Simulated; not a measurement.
## C: biaxial strain −4.85 %, plane normal [111], relaxed out of plane

Base system: C in the diamond structure (space group Fd-3m, No. 227; a = 3.554 Å). Axes: x, y, z lie along the cube axes.

Modification: biaxial strain −4.85 %, plane normal [111], relaxed out of plane (Cartesian); in-plane vectors clamped, the third vector and the atoms free.

Level of theory: PBEsol (plane waves to 420 eV, PAW, scalar-relativistic without spin-orbit coupling), earlier PAW set. k-mesh 16×16×16 (Γ-centred); smearing 0.05 eV (Fermi–Dirac).

```csv
quantity,base,changed,shift
volume per atom,5.61 Å³,5.11 Å³,-0.50 Å³
shortest interatomic distance,1.539 Å,1.477 Å,-0.0614 Å
energy relative to the base (free energy F),0 meV/atom,+118 meV/atom,+118 meV/atom
"pressure (mean of the normal stresses, compression positive)",0.00 GPa,51.28 GPa,+51.28 GPa
band gap,4.04 eV,3.86 eV,-0.174 eV
gap character,–,"indirect, Γ → k = (0, 0.438, -0.438) in the run's primitive reciprocal basis",–
"valence-band top at Γ (three highest levels, from the VBM)","0.00, 0.00, 0.00 eV","0.00, 0.00, -0.51 eV",–
"valley order (the lowest conduction-band minima on the path, energy above the VBM, named in the base's zone)","a point along ⟨100⟩, about 1.3 Å⁻¹ from Γ 4.04 eV","a point along [010], about 1.5 Å⁻¹ from Γ 3.86 eV; Γ 4.46 eV",–
out-of-plane strain,–,+0.60 %,–
ratio −ε⊥/ε∥,–,0.12,–
mean in-plane stress (compression positive),–,+76.9 GPa,–
```

Final structure (turned so that z lies along the plane normal):

```yaml
crystal:
  lattice:
    - [2.39095, 0.00000, 0.00000]
    - [1.19547, 2.07062, 0.00000]
    - [1.19547, -0.69021, 2.06406]
  atoms:
    - { symbol: C, position: [0.99831, 0.50084, 0.50253] }
    - { symbol: C, position: [0.50169, 0.74916, 0.24747] }
```

No phonon test of stability was made. Labels are those of the standard path for the cell's own space group.

The program is an electronic-structure code.
